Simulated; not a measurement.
The parent structure is Fe in the bcc (W type) structure (space group Im-3m, No. 229; a = 2.832 Å; ferromagnetic).

The other end (x = 1) is Cr in the bcc (W type) structure (space group Im-3m, No. 229; non-magnetic): 11.55 Å³/atom, gap zero.

Method: PBE, PAW, cutoff 420 eV, without spin-orbit coupling.

For the base:

| Item | Result |
|---|---|
| Shortest interatomic distance | 2.452 Å |

The change: a fraction x = 0.75 of the Fe sites is given to Cr, ordered in a cell of 4 atoms (starting symmetry Immm) and fully relaxed.

Starting cell:

```xyz
4
Lattice="0.0000 0.0000 -2.8439 -2.8439 2.8439 0.0000 4.2659 1.4220 1.4220" Properties=species:S:1:pos:R:3 pbc="T T T"
Cr     0.0000     0.0000     0.0000
Cr    -1.4220     1.4220    -1.4220
Fe     0.0000     2.8439     0.0000
Cr     1.4220     1.4220    -1.4220
```

**Question.** What does the calculation give for the mixing energy after the change?

**Answer.** The mixing energy amounts to +0.09 eV/atom (to 0.01 eV only: unlike meshes or grids).

**Question.** Estimate the effect on the shortest interatomic distance.

**Answer.** The shortest interatomic distance decreases by 0.0429 Å to 2.410 Å.

**Question.** What does the calculation give for the deviation of the volume from the linear after the change?

**Answer.** The deviation of the volume from the linear (Vegard-type) interpolation is -0.5 %.

Other magnetic orders, which the real material may have, were not ruled out. Each cell is one ordered arrangement of few atoms, which overstates ordering effects compared with a random alloy. No phonon test of stability was made. Seeded moments were not kept for Fe → Cr. Spin-polarised in the final run: Cr3Fe and base; the other runs are not. Real Cr is antiferromagnetic at low temperature and ambient pressure, an order that this cell doesn't hold.
